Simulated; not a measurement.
Functionals compared on the (11-20) surface of hexagonal (lonsdaleite) Ge in its 1x1 cell, outermost plane spacing 2.03 Å in the ideal cut, in the program (plane waves, PAW). The structure was relaxed with PBE; the other rows are single points on it, each with its references at the same level. Cutoff 420 eV (500 eV for r2SCAN).

Model: 28-atom slab, 12.2 Å thick at the start, 4x4x1 mesh, Fermi-Dirac 0.025 eV, dipole correction, all atoms relaxed; start symmetry kept, larger cells not searched; no spin (no spin-polarised run to compare, though such a face may carry moments), no spin-orbit, no U. The slab shows no gap over 0.04 eV on its mesh. These notes are the PBE run's.

A dash marks a value that is undefined for that row or was read on another mesh.

| functional | surface energy (J/m²) | work function of the top face (eV) | rough cost of the single point |
|---|---|---|---|
| PBE | 1.02 | 4.77 | – |
| LDA | 1.18 | 5.01 | around 120 core-seconds (rough) |
| PBEsol | [?] | [?] | about 2.2 core-minutes (a rough figure) |
| RPBE | 0.94 | 4.68 | around 2.1 core-minutes (rough) |
| r2SCAN | 1.19 | – | very roughly 4 core-minutes |

Complete the blanks.


- PBEsol, surface energy (J/m²): 1.13
- PBEsol, work function of the top face (eV): 4.83

The program is a code for electronic structure.
